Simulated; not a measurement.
Take KMgF3 in the cubic perovskite structure (space group Pm-3m, No. 221; a = 3.991 Å) as the base.

It is then changed as follows: every lattice vector is shortened by 1.62 %; the atoms relax in the strained cell.

Levels (PAW): PBEsol (420 eV, no SOC); r2SCAN (500 eV, spin-orbit coupling left out); HSE06 (420 eV, no spin-orbit coupling).

At the geometry relaxed with PBEsol, these levels gave the following band gaps, in shuffled order: (a) 7.49 eV, (b) 8.63 eV, (c) 9.95 eV.

Question: Match each gap to its level.

Answer: (a) PBEsol; (b) r2SCAN; (c) HSE06.

Single points use the geometry relaxed with PBEsol. HSE06 was sampled on its mesh, a few special points and the semilocal edge points, so its gap is an upper bound. No phonon test of stability was made.
